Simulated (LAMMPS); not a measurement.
An MD run on Fe (bcc), a cell 113 Å long along the (001) normal (6318 atoms) with 49 % of it melted and the whole then held at 1270 K and zero normal pressure.

Method: classical MD, pair style meam, file AlSiMgCuFe.meam; code LAMMPS.

Q: Give the interface speed (growth positive), the direction as this potential yields it.

A: interface speed (growth positive): 129 ± 6 m/s; direction: the crystal grows.

Caution: in nature this polymorph isn't the stable one over the whole range of temperature at this pressure, and short runs keep a crystal in its starting form.
